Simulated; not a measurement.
ZnS under load (space group F-43m), the program with PBE with spin-orbit coupling, rigid bands. Condition of this run: hydrostatic pressure of 6 GPa (compression positive) (the target of the relaxation). Band gap 2.50 eV, N_c = 2.26e18 cm⁻³ and N_v = 4.69e19 cm⁻³ at 300 K, conductivity masses of 0.201 mₑ (electrons) and 0.794 mₑ (holes). Take k_BT = 0.02585 eV.

Problem. What thermal injection velocity √(2k_BT/πm) limits a ballistic channel?

Solution. 1.20e7 cm/s for electrons and 6.04e6 cm/s for holes, a ratio of √(m_h/m_e) = 1.99, for dilute carriers.

Problem. Find the intrinsic carrier density and the intrinsic Fermi level.

Solution. n_i = √(N_c N_v) exp(−E_g/2k_BT) = 1.03e19 × exp(−48.35) = 1.0e-2 cm⁻³. The level lies (k_BT/2) ln(N_v/N_c) = 39 meV from mid-gap (positive towards the conduction band). Each 0.1 eV added to the gap lowers n_i by a factor of 6.9.

Rigid bands with the computed gap; masses take one relaxation time for all states. Geometry: cell and atoms relaxed with PBEsol.
